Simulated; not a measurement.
A short convergence ladder for Si (Fd-3m, 2 atoms in the cell)

```
Si
1.0
    0.00000     2.70735     2.70735
    2.70735     0.00000     2.70735
    2.70735     2.70735     0.00000
Si
2
Direct
  0.00000   0.00000   0.00000
  0.25000   0.25000   0.25000
```

Base method: PBEsol, default PAW files made with PBE (plane waves).

Base settings: basis.ecutwfc = 420 eV; kpoints.mp_grid.grid = 8 8 8; hamiltonian.xc = pbesol; hamiltonian.pseudopotentials = {kind: paw} (the program's default PAW files); scf.occupations.method = fermi_dirac; scf.occupations.width = 0.01 eV.

The count of work is k-points × plane waves × bands × iterations; it is no time. 

**The size of a vacancy's supercell**

On Si (Fd-3m, 4 atoms in the cell), and larger cells.

Steps: 2 x 1 x 1 supercell, one Si atom taken out, nothing relaxed; 2 x 2 x 1 supercell, one Si atom taken out, nothing relaxed; and so on, with the mesh thinned roughly in proportion. No starting moments were set. Atoms are counted before one is taken out.

Only quantities that move along the ladder and can be compared are tabulated.

```csv
atoms,unrelaxed vacancy energy (eV),count of work / last
4,2.747,0.047
8,2.962,0.18
16,3.102,0.18
24,3.287,0.84
36,3.435,1.6
54,3.410,1.0
```

Smallest size that holds the unrelaxed vacancy energy within 0.1 eV of the last step, with all finer ones: 36; the step before is off by 0.12 eV. This is no proof of convergence: the vacancy in silicon converges slowly with cell size, the last step (54 atoms) is still a small cell, and the cell's shape changes along the ladder.

On the base run: the starting cell has typed, rounded lattice constants, without a prior relaxation at this level. Its lattice was rescaled by up to half a per cent.

Left out of this page: 1 run of the series stopped by limits of time or memory.

Keys are those of the program.
